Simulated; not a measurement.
The parent structure is PbI₂ in the CdI2 type structure (space group P-3m1, No. 164; a = 4.4389 Å, c = 6.7413 Å; layered). Axes: x lies along a and z along c of the hexagonal cell.

Modification: uniaxial stress, 1 GPa compression along z, with the cell and atoms free to relax against it.

Levels (PAW): PBEsol-D3(BJ) (420 eV, no SOC); r2SCAN (500 eV, scalar-relativistic without spin-orbit coupling).

The geometry is relaxed with PBEsol-D3(BJ).

- PBEsol-D3(BJ) band gap: 1.82 eV
- PBEsol-D3(BJ) hole mass: 0.61 mₑ along k, 0.31 mₑ across (at A)
- PBEsol-D3(BJ) width of the top valence band: 1.25 eV

How does going to r2SCAN change the band gap, hole mass and width of the top valence band?

The band gap rises by 0.47 eV (1.82 eV → 2.29 eV); the hole mass becomes 0.65 mₑ along k, 0.32 mₑ across (at A) (PBEsol-D3(BJ): 0.61 mₑ along k, 0.31 mₑ across (at A)); the width of the top valence band stays essentially unchanged (1.25 eV against 1.26 eV).

Single points use the geometry relaxed with PBEsol-D3(BJ). With I and Pb present, leaving out spin-orbit coupling can change the band edges. Load acts through the strain it causes; cell and atoms are relaxed under it. Effective masses come from finite differences of ±0.01 Å⁻¹. Along k means along the line from Γ to the band edge. Beyond what the load breaks, stability against distortions was not tested.
